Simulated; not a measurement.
Time series of an NVE run of TiC (rock salt; ideal stoichiometry), cell Ti32C32, with the crystal as the starting point, held near 2 GPa [in the run: it stayed crystalline; density 4.89 g/cm³]. Computed with PBE (plane waves, PAW). Free energies are counted from the first row's. On the run's last frame a denser k-mesh moved the forces by 0.089 eV/Å rms, the static pressure by -0.27 GPa and the free energy by -17 meV/atom, which is about how far such values are converged.

```json
[
 {"t (fs)": "0.0", "F − F0 (eV)": "0.000", "E_kin (eV)": "2.365", "P (GPa)": "2.33"},
 {"t (fs)": "90.0", "F − F0 (eV)": "-0.146", "E_kin (eV)": "2.510", "P (GPa)": "1.90"},
 {"t (fs)": "180.0", "F − F0 (eV)": "0.065", "E_kin (eV)": "2.300", "P (GPa)": "2.10"},
 {"t (fs)": "270.0", "F − F0 (eV)": "0.130", "E_kin (eV)": "2.235", "P (GPa)": "2.28"},
 {"t (fs)": "360.0", "F − F0 (eV)": "0.003", "E_kin (eV)": "2.362", "P (GPa)": "2.16"},
 {"t (fs)": "450.0", "F − F0 (eV)": "0.224", "E_kin (eV)": "2.143", "P (GPa)": "2.00"},
 {"t (fs)": "540.0", "F − F0 (eV)": "-0.067", "E_kin (eV)": "2.432", "P (GPa)": "2.15"},
 {"t (fs)": "630.0", "F − F0 (eV)": "0.134", "E_kin (eV)": "2.232", "P (GPa)": "2.13"},
 {"t (fs)": "720.0", "F − F0 (eV)": "-0.191", "E_kin (eV)": "2.555", "P (GPa)": "2.15"},
 {"t (fs)": "810.0", "F − F0 (eV)": "-0.024", "E_kin (eV)": "2.390", "P (GPa)": "2.03"},
 {"t (fs)": "900.0", "F − F0 (eV)": "-0.438", "E_kin (eV)": "2.802", "P (GPa)": "1.95"},
 {"t (fs)": "990.0", "F − F0 (eV)": "0.089", "E_kin (eV)": "2.277", "P (GPa)": "2.17"},
 {"t (fs)": "1080.0", "F − F0 (eV)": "-0.017", "E_kin (eV)": "2.382", "P (GPa)": "2.34"},
 {"t (fs)": "1170.0", "F − F0 (eV)": "-0.071", "E_kin (eV)": "2.436", "P (GPa)": "2.06"},
 {"t (fs)": "1260.0", "F − F0 (eV)": "-0.207", "E_kin (eV)": "2.571", "P (GPa)": "2.05"},
 {"t (fs)": "1350.0", "F − F0 (eV)": "0.230", "E_kin (eV)": "2.136", "P (GPa)": "2.19"},
 {"t (fs)": "1440.0", "F − F0 (eV)": "0.295", "E_kin (eV)": "2.072", "P (GPa)": "2.23"},
 {"t (fs)": "1530.0", "F − F0 (eV)": "-0.395", "E_kin (eV)": "2.759", "P (GPa)": "1.90"},
 {"t (fs)": "1620.0", "F − F0 (eV)": "-0.025", "E_kin (eV)": "2.390", "P (GPa)": "2.11"},
 {"t (fs)": "1710.0", "F − F0 (eV)": "-0.016", "E_kin (eV)": "2.382", "P (GPa)": "2.16"},
 {"t (fs)": "1800.0", "F − F0 (eV)": "-0.078", "E_kin (eV)": "2.443", "P (GPa)": "2.04"},
 {"t (fs)": "1890.0", "F − F0 (eV)": "-0.112", "E_kin (eV)": "2.477", "P (GPa)": "2.11"},
 {"t (fs)": "1980.0", "F − F0 (eV)": "0.007", "E_kin (eV)": "2.360", "P (GPa)": "2.11"},
 {"t (fs)": "2070.0", "F − F0 (eV)": "-0.254", "E_kin (eV)": "2.620", "P (GPa)": "1.93"},
 {"t (fs)": "2160.0", "F − F0 (eV)": "-0.111", "E_kin (eV)": "2.475", "P (GPa)": "2.13"},
 {"t (fs)": "2250.0", "F − F0 (eV)": "-0.009", "E_kin (eV)": "2.375", "P (GPa)": "2.14"},
 {"t (fs)": "2340.0", "F − F0 (eV)": "0.093", "E_kin (eV)": "2.274", "P (GPa)": "1.98"},
 {"t (fs)": "2430.0", "F − F0 (eV)": "0.295", "E_kin (eV)": "2.072", "P (GPa)": "2.13"},
 {"t (fs)": "2520.0", "F − F0 (eV)": "-0.221", "E_kin (eV)": "2.587", "P (GPa)": "2.17"},
 {"t (fs)": "2610.0", "F − F0 (eV)": "-0.097", "E_kin (eV)": "2.463", "P (GPa)": "2.13"},
 {"t (fs)": "2700.0", "F − F0 (eV)": "-0.094", "E_kin (eV)": "2.459", "P (GPa)": "2.07"},
 {"t (fs)": "2790.0", "F − F0 (eV)": "-0.138", "E_kin (eV)": "2.505", "P (GPa)": "1.92"},
 {"t (fs)": "2880.0", "F − F0 (eV)": "-0.094", "E_kin (eV)": "2.461", "P (GPa)": "2.12"},
 {"t (fs)": "2970.0", "F − F0 (eV)": "0.036", "E_kin (eV)": "2.331", "P (GPa)": "2.15"},
 {"t (fs)": "3060.0", "F − F0 (eV)": "0.049", "E_kin (eV)": "2.318", "P (GPa)": "2.23"},
 {"t (fs)": "3150.0", "F − F0 (eV)": "-0.251", "E_kin (eV)": "2.617", "P (GPa)": "1.99"},
 {"t (fs)": "3240.0", "F − F0 (eV)": "0.126", "E_kin (eV)": "2.241", "P (GPa)": "2.03"},
 {"t (fs)": "3330.0", "F − F0 (eV)": "0.202", "E_kin (eV)": "2.165", "P (GPa)": "2.20"},
 {"t (fs)": "3420.0", "F − F0 (eV)": "0.104", "E_kin (eV)": "2.263", "P (GPa)": "2.05"},
 {"t (fs)": "3510.0", "F − F0 (eV)": "0.011", "E_kin (eV)": "2.357", "P (GPa)": "1.98"},
 {"t (fs)": "3600.0", "F − F0 (eV)": "-0.039", "E_kin (eV)": "2.405", "P (GPa)": "2.09"},
 {"t (fs)": "3690.0", "F − F0 (eV)": "0.348", "E_kin (eV)": "2.020", "P (GPa)": "2.27"},
 {"t (fs)": "3780.0", "F − F0 (eV)": "0.217", "E_kin (eV)": "2.151", "P (GPa)": "2.09"},
 {"t (fs)": "3870.0", "F − F0 (eV)": "-0.024", "E_kin (eV)": "2.390", "P (GPa)": "1.98"},
 {"t (fs)": "3960.0", "F − F0 (eV)": "-0.093", "E_kin (eV)": "2.459", "P (GPa)": "2.02"},
 {"t (fs)": "4050.0", "F − F0 (eV)": "0.172", "E_kin (eV)": "2.196", "P (GPa)": "2.31"},
 {"t (fs)": "4140.0", "F − F0 (eV)": "-0.138", "E_kin (eV)": "2.506", "P (GPa)": "1.87"},
 {"t (fs)": "4230.0", "F − F0 (eV)": "-0.096", "E_kin (eV)": "2.461", "P (GPa)": "2.07"},
 {"t (fs)": "4320.0", "F − F0 (eV)": "0.001", "E_kin (eV)": "2.366", "P (GPa)": "2.09"},
 {"t (fs)": "4410.0", "F − F0 (eV)": "0.157", "E_kin (eV)": "2.210", "P (GPa)": "2.10"},
 {"t (fs)": "4500.0", "F − F0 (eV)": "-0.034", "E_kin (eV)": "2.402", "P (GPa)": "1.96"},
 {"t (fs)": "4590.0", "F − F0 (eV)": "0.141", "E_kin (eV)": "2.227", "P (GPa)": "1.96"}
]
```

Estimate the mean temperature and pressure of the run and judge its energy conservation.

With 3N − 3 = 189 degrees of freedom, T = 2⟨E_kin⟩/((3N − 3)k_B) = 293 K over all steps; mean pressure 2.09 ± 0.01 GPa; F + E_kin drifts by 0.01 meV/atom per ps, negligible against the kinetic energy of 37 meV/atom.
